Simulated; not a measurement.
# SrZrO3: response to strain

Base system: SrZrO$_{3}$ (space group Imma, No. 74; a = 5.795 Å, b = 8.135 Å, c = 5.814 Å; a cell from a computed database, its experimental status unchecked). Axes: x, y, z lie along a, b, c of the conventional cell.

Strains are applied to the cell and any free atomic positions relax; under biaxial strain the out-of-plane vector relaxes too.

The values are results of PBEsol, PAW, 420 eV (scalar-relativistic without spin-orbit coupling), not measurements.

Notes on the quantities. pressure: mean of the normal stresses, compression positive.

```csv
case,shortest interatomic distance,gap character,pressure,band gap,width of the top valence band
base,2.088 Å,"indirect, X → Γ",0.00 GPa,3.59 eV,0.38 eV
"biaxial strain −4.30 %, plane normal [001], relaxed out of plane",[?],[?],[?],[?],[?]
"biaxial strain +1.41 %, plane normal [001], relaxed out of plane",2.092 Å,"indirect, X → Γ",-2.50 GPa,3.55 eV,0.38 eV
uniaxial strain ε_zz = −4.48 %,2.048 Å,"indirect, X → Γ",9.02 GPa,3.68 eV,0.37 eV
```

Question: Complete the table.

Answer: 
- biaxial strain −4.30 %, plane normal [001], relaxed out of plane, shortest interatomic distance: 2.032 Å
- biaxial strain −4.30 %, plane normal [001], relaxed out of plane, gap character: direct at Γ
- biaxial strain −4.30 %, plane normal [001], relaxed out of plane, pressure: 9.27 GPa
- biaxial strain −4.30 %, plane normal [001], relaxed out of plane, band gap: 3.38 eV
- biaxial strain −4.30 %, plane normal [001], relaxed out of plane, width of the top valence band: 0.49 eV

A biaxial case was relaxed in a doubled cell and then solved in the primitive one. Whether these cells are dynamically stable was not tested.
